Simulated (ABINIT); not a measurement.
A self-consistent single point of Li2O (I4mm, 3 atoms in the cell) with ABINIT

Method of the run: LDA (PW92), PAW (JTH v2.0 LDA PAW) (plane waves; ABINIT 10.0.3).

The input file:

```
# Li2O, JTH v2.0 LDA PAW
pp_dirpath "./"
pseudos "Li.LDA_PW-JTH.xml, O.LDA_PW-JTH.xml"
acell 3*1.0
rprim
         0.0000000000    4.3434410111    4.3434410111
         4.3434410111    0.0000000000    4.3434410111
         4.3434410111    4.3434410111   -0.0000000000
natom 3
ntypat 2
znucl 3 8
typat 1 1 2
xcart
         1.1492250000    1.1492250000    1.1492250000
         3.4476750000    3.4476750000    3.4476750000
         2.2984500000    2.2984500000    0.0500004813
      Angstrom
ecut 24
pawecutdg 48
pawxcdev 0
ixc 7
occopt 3
tsmear 0.02 eV
nband 11
kptopt 1
ngkpt 6 6 6
nshiftk 1
shiftk 0 0 0
nstep 60
tolvrs 1.0e-11
prtwf 0
prtden 0
enunit 2
```

Log, with long lists cut:

```
 Symmetries : space group I4 m m (#107); Bravais tI (body-center tetrag.)

 -outvars: echo values of preprocessed input variables --------
            acell      1.0000000000E+00  1.0000000000E+00  1.0000000000E+00 Bohr
             ecut      2.40000000E+01 Hartree
           enunit           2
              ixc           7
         kptrlatt        6    0    0      0    6    0      0    0    6
          kptrlen      3.68553191E+01
            natom           3
            nband          11
            ngfft          30      30      30
          ngfftdg          40      40      40
             nkpt          30
            nstep          60
             nsym           8
           ntypat           2
           occopt           3
        pawecutdg      4.80000000E+01 Hartree
         pawxcdev           0
            rprim      0.0000000000E+00  4.3434410111E+00  4.3434410111E+00
                       4.3434410111E+00  0.0000000000E+00  4.3434410111E+00
                       4.3434410111E+00  4.3434410111E+00 -0.0000000000E+00
          spgroup         107
           tolvrs      1.00000000E-11
           tsmear      7.34986508E-04 Hartree
            typat      1  1  2
           useylm           1
             xred      2.5000000219E-01  2.5000000219E-01  2.5000000219E-01
                       7.5000000219E-01  7.5000000219E-01  7.5000000219E-01
                       1.0877000048E-02  1.0877000048E-02  9.8912300433E-01
            znucl        3.00000    8.00000

== DATASET  1 ==================================================================

 Exchange-correlation functional for the present dataset will be:
  LDA: Perdew-Wang 92 LSD fit to Ceperley-Alder data - ixc=7
 Citation for XC functional:
  J.P.Perdew and Y.Wang, PRB 45, 13244 (1992)

 Real(R)+Recip(G) space primitive vectors, cartesian coordinates (Bohr,Bohr^-1):
 R(1)=  0.0000000  4.3434410  4.3434410  G(1)= -0.1151161  0.1151161  0.1151161
 R(2)=  4.3434410  0.0000000  4.3434410  G(2)=  0.1151161 -0.1151161  0.1151161
 R(3)=  4.3434410  4.3434410  0.0000000  G(3)=  0.1151161  0.1151161 -0.1151161
 Unit cell volume ucvol=  1.6388220E+02 bohr^3
 Angles (23,13,12)=  6.00000000E+01  6.00000000E+01  6.00000000E+01 degrees

 Coarse grid specifications (used for wave-functions):

 getcut: wavevector=  0.0000  0.0000  0.0000  ngfft=  30  30  30
         ecut(hartree)=     24.000   => boxcut(ratio)=   2.21709

 Fine grid specifications (used for densities):

 getcut: wavevector=  0.0000  0.0000  0.0000  ngfft=  40  40  40
         ecut(hartree)=     48.000   => boxcut(ratio)=   2.08798

   1.99281011E+02                                ecore*ucvol(ha*bohr**3)

_setup2: Arith. and geom. avg. npw (full set) are     922.116     922.094

--- !BeginCycle
solver: {iscf: 17, nstep: 60, nline: 4, wfoptalg: 10, }
tolerances: {tolvrs: 1.00E-11, }
...

     iter   Etot(hartree)      deltaE(h)  residm     nres2
 ETOT  1  -31.025816661692    -3.103E+01 1.304E+00 2.484E+01
 ETOT  2  -31.118292561894    -9.248E-02 2.359E-02 1.702E+01
 ETOT  3  -31.103634285418     1.466E-02 2.326E-03 1.123E+00
 ETOT  4  -31.103091367374     5.429E-04 2.346E-03 6.176E-02
 ETOT  5  -31.103074069355     1.730E-05 6.718E-04 2.031E-03
 ETOT  6  -31.103080098654    -6.029E-06 3.121E-04 5.923E-05
 ETOT  7  -31.103080224292    -1.256E-07 2.408E-04 7.334E-06
 ETOT  8  -31.103080226002    -1.709E-09 1.984E-04 9.100E-08
 ETOT  9  -31.103080225959     4.269E-11 1.029E-04 3.532E-09
 ETOT 10  -31.103080225957     2.402E-12 6.536E-05 4.527E-10
 ETOT 11  -31.103080225956     3.553E-13 3.975E-05 6.814E-11
 ETOT 12  -31.103080225956    -1.208E-13 2.524E-05 2.149E-12

 At SCF step   12       nres2   =  2.15E-12 < tolvrs=  1.00E-11 =>converged.

 Cartesian components of stress tensor (hartree/bohr^3)
  sigma(1 1)=  1.80877244E-04  sigma(3 2)=  0.00000000E+00
  sigma(2 2)=  1.80877244E-04  sigma(3 1)=  0.00000000E+00
  sigma(3 3)=  1.84121851E-04  sigma(2 1)=  0.00000000E+00

 ----iterations are completed or convergence reached----

 reduced coordinates (array xred) for    3 atoms
       0.250000002191      0.250000002191      0.250000002191
       0.750000002191      0.750000002191      0.750000002191
       0.010877000048      0.010877000048      0.989123004334
 cartesian forces (eV/Angstrom) at end:
    1      0.00000000000000     0.00000000000000     0.12466641902550
    2      0.00000000000000     0.00000000000000     0.12466641902550
    3     -0.00000000000000    -0.00000000000000    -0.24933283805099
 frms,max,avg= 1.0178970E-01 2.4933284E-01   0.000E+00  0.000E+00  1.648E-03 e/A
 length scales=  1.000000000000  1.000000000000  1.000000000000 bohr
              =  0.529177208590  0.529177208590  0.529177208590 angstroms
 Fermi (or HOMO) energy (hartree) =   0.14363   Average Vxc (hartree)=  -0.36690
 Eigenvalues (hartree) for nkpt=  30  k points:
 kpt#   1, nband= 11, wtk=  0.00463, kpt=  0.0000  0.0000  0.0000 (reduced coord)
  -1.54267   -1.52849   -0.56083   -0.00422   -0.00422   -0.00387    0.19158    0.42428
   0.42464    0.42464    0.69103
      occupation numbers for kpt#   1
   2.00000    2.00000    2.00000    2.00000    2.00000    2.00000    0.00000    0.00000
   0.00000    0.00000    0.00000
 prteigrs : prtvol=0 or 1, do not print more k-points.

 Fermi (or HOMO) energy (eV) =   3.90830   Average Vxc (eV)=  -9.98396
 Eigenvalues (   eV  ) for nkpt=  30  k points:
 kpt#   1, nband= 11, wtk=  0.00463, kpt=  0.0000  0.0000  0.0000 (reduced coord)
 -41.97812  -41.59244  -15.26091   -0.11485   -0.11485   -0.10522    5.21318   11.54520
  11.55501   11.55501   18.80376
 prteigrs : prtvol=0 or 1, do not print more k-points.

--- !EnergyTerms
comment             : Components of total free energy in Hartree
kinetic             :  1.08412061706902E+01
hartree             :  6.90121311644431E+00
xc                  : -4.23324883863391E+00
Ewald energy        : -1.86986464623332E+01
psp_core            :  1.21600157790515E+00
local_psp           : -2.01148370837821E+01
spherical_terms     : -7.01476843796820E+00
internal            : -3.11030799576777E+01
'-kT*entropy'       :  3.76317877059829E-16
total_energy        : -3.11030799576777E+01
total_energy_eV     : -8.46357847956640E+02
...

-Cartesian components of stress tensor (GPa)         [Pressure= -5.3534E+00 GPa]
- sigma(1 1)=  5.32159134E+00  sigma(3 2)=  0.00000000E+00
- sigma(2 2)=  5.32159134E+00  sigma(3 1)=  0.00000000E+00
- sigma(3 3)=  5.41705097E+00  sigma(2 1)=  0.00000000E+00

 Calculation completed.
```

The run converged in 12 iterations.

The starting cell has typed, rounded lattice constants, without a prior relaxation at this level. Its lattice was rescaled by up to half a per cent. One atom was moved a little off its site on purpose. With a pressure of about -5 GPa the cell is away from its equilibrium volume at this level.
